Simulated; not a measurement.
Start from C (space group I4_132, No. 214; a hypothetical phase, not in the database extracts checked; relaxed with 0.1 eV smearing).

```
C
1.0
   -2.05262     2.05262     2.05262
    2.05262    -2.05262     2.05262
    2.05262     2.05262    -2.05262
C
4
Direct
  0.00000   0.25000   0.50000
  0.25000   0.50000   0.00000
  0.50000   0.00000   0.25000
  0.25000   0.25000   0.25000
```

Cartesian axes are those of the cell as printed.

Computed with an electronic-structure code, PBEsol, PAW, cutoff 420 eV, no spin-orbit coupling.

Before the change:

```
Item        Value
--------  -------
Pressure  0.0 GPa
```

Now apply this change: the symmetric strain tensor [-0.0120 0.0010 0.0007; 0.0010 0.0088 0.0148; 0.0007 0.0148 -0.0173]; the atoms relax in the strained cell.

**Question.** What does the calculation give for the energy relative to the base, largest internal atomic displacement and pressure after the change?

**Answer.** The energy falls by 3.1 meV/atom; the largest internal atomic displacement amounts to 0.021 Å; the pressure (mean of the normal stresses, compression positive) goes from zero to 5.2 GPa.

Whether these cells are dynamically stable was not tested. Under strain tensor (xx, yy, zz, yz, xz, xy) = (−1.20, +0.88, −1.73, +1.49, +0.08, +0.10) % the cell ends below the base's energy or with stress of the wrong sign: the atoms slid into a distortion or the cell is elastically unstable, so the base is not a stable minimum at this level.
